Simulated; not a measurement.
# Cohesive energy of L1₂ (Cu3Au-type) Pt₃Ti at several levels of theory

No measured value is used here.

```csv
level (code),value (eV/atom),cell (Å³/atom)
LDA,7.85,14.53
PBE,6.33,15.38
r²SCAN,6.35,15.07
HSE06,5.71,14.94
Hartree–Fock,1.58,15.51
```

Free atoms are spin-polarised, in the lowest state found; at levels without +SOC their spin–orbit coupling is left out.  Density-functional levels without +SOC have no spin–orbit coupling, which shifts binding energies of heavy elements. PBE, HSE06, Hartree–Fock: the free atom's electronic state is in doubt. HSE06, Hartree–Fock: the run has no spin polarisation, so it can have missed a magnetic state. Each level is taken at its own relaxed cell. Cutoffs and k meshes differ between the levels. The program's density-functional and Hartree–Fock values are scalar-relativistic unless marked +SOC, with PAW data made under PBE.

The program is a quantum-chemistry and plane-wave code.
